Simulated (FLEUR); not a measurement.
**Short convergence ladders for Ge (R-3m, 2 atoms in the cell)**

```yaml
crystal:
  lattice:
    - [0.00000, 2.84314, 2.84314]
    - [2.84314, 0.00000, 2.84314]
    - [2.84314, 2.84314, 0.00000]
  atoms:
    - { symbol: Ge, position: [0.00508, 0.00508, 0.00508] }
    - { symbol: Ge, position: [0.25000, 0.25000, 0.25000] }
```

Base method: PBE, all-electron FLAPW (FLEUR), scalar-relativistic valence in FLEUR.

Base settings: Kmax = 3.8 1/bohr; GmaxXC = 15.2 1/bohr; xcFunctional = pbe; jspins = 1; l_soc = F; mode = hist; fermiSmearingEnergy = 0.00036749 Htr; mesh (inpgen div1-3) = 3 3 3; inpgen gamma flag = false; Gmax = 15.2 1/bohr.

Core times come from one kind of shared machine, to one figure; runs under 30 s give none.

**The k-point mesh**

Moved along: kpt_gamma.

The second cell is the first with its lattice scaled by 0.98.

Only quantities that move along the ladder and can be compared are tabulated.

```tsv
kpt_div	free energy less the last step's (meV/atom)	energy of the compressed cell less the first (meV/atom)	largest difference of a force vector from the last step's (eV/Å)	core time / last (rough)
2 2 2	1441.11	124.83	1.010	–
3 3 3	373.52	56.80	0.116	–
7 7 7	10.53	41.67	0.021	0.2
9 9 9	1.72	43.29	0.009	0.7
14 14 14	0.00	43.30	0.000	1
```

Coarsest kpt_div that holds the forces within 0.01 eV/Å: not settled: the last two steps still differ by 0.009 eV/Å, over half the tolerance, so the ladder does not show it.

Coarsest kpt_div that holds the free energy within 5 meV/atom of the last step, with all finer ones: 9 9 9; the step before is off by 11 meV/atom.

Coarsest kpt_div that holds the energy of the compressed cell less the first within 1 meV/atom of the last step, with all finer ones: 9 9 9; the step before is off by 1.6 meV/atom.

**The k-point mesh at a smearing width of 0.02 eV**

In this ladder: fermiSmearingEnergy = 0.00073499 Htr. Moved along: kpt_gamma.

Only quantities that move along the ladder and can be compared are tabulated.

| kpt_div | free energy less the last step's (meV/atom) | largest difference of a force vector from the last step's (eV/Å) | core time / last (rough) |
|---|---|---|---|
| 4 4 4 | 127.06 | 0.145 | – |
| 6 6 6 | 21.98 | 0.039 | 0.1 |
| 9 9 9 | 2.13 | 0.007 | 0.2 |
| 13 13 13 | 0.57 | 0.000 | 1 |
| 16 16 16 | 0.00 | 0.000 | 1 |

Coarsest kpt_div that holds the free energy within 5 meV/atom of the last step, with all finer ones: 9 9 9, at about 0.2 of the last step's time; the step before is off by 22 meV/atom.

Coarsest kpt_div that holds the forces within 0.005 eV/Å of the last step, with all finer ones: 13 13 13; the step before is off by 0.007 eV/Å.

**The k-point mesh at a smearing width of 0.3 eV**

In this ladder: fermiSmearingEnergy = 0.0110248 Htr. Moved along: kpt_gamma.

Only quantities that move along the ladder and can be compared are tabulated.

```tsv
kpt_div	free energy less the last step's (meV/atom)	largest difference of a force vector from the last step's (eV/Å)	core time / last (rough)
4 4 4	106.37	0.044	–
6 6 6	14.17	0.019	0.09
9 9 9	0.01	0.004	0.3
13 13 13	0.30	0.000	0.7
16 16 16	0.00	0.000	1
```

Coarsest kpt_div that holds the forces within 0.005 eV/Å of the last step, with all finer ones: 9 9 9, at about 0.3 of the last step's time; the step before is off by 0.019 eV/Å.

Coarsest kpt_div that holds the free energy within 5 meV/atom of the last step, with all finer ones: 9 9 9, at about 0.3 of the last step's time; the step before is off by 14 meV/atom.

On the base run: the starting cell has typed, rounded lattice constants, without a prior relaxation at this level. Its lattice was rescaled by up to half a per cent. One atom was moved a little off its site on purpose. Values depend on the basis (sphere radii, cutoffs, local orbitals), which need not be converged.
